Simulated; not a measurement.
Start from MnO in the rock salt structure (space group Fm-3m, No. 225; ferromagnetic).

```
MnO
1.0
    0.00000     2.22514     2.22514
    2.22514     0.00000     2.22514
    2.22514     2.22514     0.00000
O Mn
1 1
Direct
  0.00000   0.00000   0.00000
  0.50000   0.50000   0.50000
```

Cartesian axes are those of the cell as printed.

All numbers come from Kohn–Sham DFT with the r2SCAN functional, run with PAW and 500 eV plane waves, without spin-orbit coupling.

Perturbation: an isotropic linear strain of −1.77 %, atoms relaxed at fixed cell.

**Question.** Predict the stress tensor and what it implies for the stiffness.

**Answer.** Stress of the strained cell less that of the base (GPa, compression positive):
```
    9.4     0.0     0.0
    0.0     9.4     0.0
    0.0     0.0     9.4
```

Then B = −ΔP/(ΔV/V₀) with ΔV/V₀ = -0.0522 gives secant stiffness values (nonlinear terms included at this strain): B ≈ 181 GPa.

As a check, the harmonic strain energy −½ V₀ Δσ:ε is 17 meV/atom; the computed energy rise is 17 meV/atom.

The mesh was chosen for an insulator and is coarse for the gapless case. Whether these cells are dynamically stable was not tested. No Hubbard U is applied and the magnetic state is the run's own (MnO ferromagnetic); small cells can't hold the antiferromagnetic order that many such compounds have, so gaps and moments can be off. In its common phase, real MnO is an antiferromagnetic insulator at low temperature.
